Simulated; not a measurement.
A self-consistent single point of K₃Al (Pm-3m, 4 atoms in the cell) with the unnamed code.

Computed with LDA (PW92), PAW files made with PBE (plane waves; the unnamed code).

```
CELL_PARAMETERS angstrom
      5.77187     0.00000     0.00000
      0.00000     5.77187     0.00000
      0.00000     0.00000     5.77187
ATOMIC_POSITIONS crystal
  K  0.00000 0.50000 0.50000
  K  0.50000 0.00000 0.50000
  K  0.50000 0.50000 0.00000
  Al 0.00000 0.00000 0.00000
```

Reference input (self-consistent single point, DFT, PBEsol, plane waves, PAW files made with PBE): kpoints.mp_grid.grid = 5 5 5; hamiltonian.xc = pbesol; hamiltonian.pseudopotentials = {kind: paw} (the program's default PAW files); scf.occupations.method = fermi_dirac; scf.occupations.width = 0.05 eV. This run's input differs from it in these lines:

Unnamed-code input:
```diff
@@ -13,3 +13,3 @@
 hamiltonian:
-  xc: pbesol
+  xc: lda
   pseudopotentials: { paw: { folder: ./paw }, kind: paw }
```

Log, with long lists cut:

```
SCF iter   1: F=—  HF=-5000.455752 eV  |F-HF|=—  |Δ(HF+E_count)|=         —  Δρ=5.71e-3  dr2=2.01e-1  ethr=3.10e-3  ⟨swp⟩=6.5  Hψ=1051  notcnv=0
all-band conjugate gradients solve this SCF's bands
preconditioner: auto → Resta (q_TF=auto, 2.002 Å⁻¹)
SCF iter   2: F=—  HF=-5000.415974 eV  |F-HF|=—  |Δ(HF+E_count)|=   3.98e-2  Δρ=3.46e-3  dr2=6.81e-2  ethr=6.71e-4  ⟨swp⟩=1.3  Hψ=275  notcnv=0
SCF iter   3: F=—  HF=-5000.396164 eV  |F-HF|=—  |Δ(HF+E_count)|=   1.98e-2  Δρ=5.58e-4  dr2=1.44e-3  ethr=2.27e-4  ⟨swp⟩=2.3  Hψ=251  notcnv=0
SCF iter   4: F=—  HF=-5000.395940 eV  |F-HF|=—  |Δ(HF+E_count)|=   2.24e-4  Δρ=1.48e-4  dr2=4.68e-5  ethr=4.79e-6  ⟨swp⟩=2.2  Hψ=252  notcnv=0
SCF iter   5: F=—  HF=-5000.395954 eV  |F-HF|=—  |Δ(HF+E_count)|=   1.38e-5  Δρ=2.04e-5  dr2=1.30e-6  ethr=1.56e-7  ⟨swp⟩=2.0  Hψ=219  notcnv=0
SCF iter   6: F=-5000.395954 eV  HF=-5000.395954 eV  |F-HF|=1.27e-8  |Δ(HF+E_count)|=   5.16e-7  Δρ=5.23e-6  dr2=6.95e-8  ethr=3.33e-10  ⟨swp⟩=6.8  Hψ=866  notcnv=0
SCF 1 converged in 6 iterations: F = -5000.395954 eV  dr2 = 6.95e-8
Free energy (F): -5000.395954 eV
Internal energy: -5000.379304 eV  (E = F + TS)
E sigma→0 (E₀):  -5000.387629 eV
Entropy (-TS):   -0.016651 eV (-4.163 meV/atom)
Fermi energy:    2.676751 eV
--- Forces (eV/Å), atoms counted from 1 ---
  atom   1  K      0.00000000     0.00000000    -0.00000000
   [... zero for the other atoms too ...]
--- Stress (GPa, compression-positive) ---
       -0.948031       0.000000       0.000000
        0.000000      -0.948031       0.000000
        0.000000       0.000000      -0.948031
  P = ⅓ Tr σ = -0.9480 GPa (-9.480 kbar)
  The stress holds the Pulay correction. Without it, at fixed plane waves, as pw.x and ABINIT print it: P = -0.9510 GPa
```

The run converged in 6 iterations. Against the reference run the pressure goes from -0.40 to -0.95 GPa.

The starting cell comes from a database of computed structures (which also holds hypothetical and non-ambient phases and stackings), without a prior relaxation at this level. The unnamed code's pressure includes its estimate of the finite-basis (Pulay) stress.
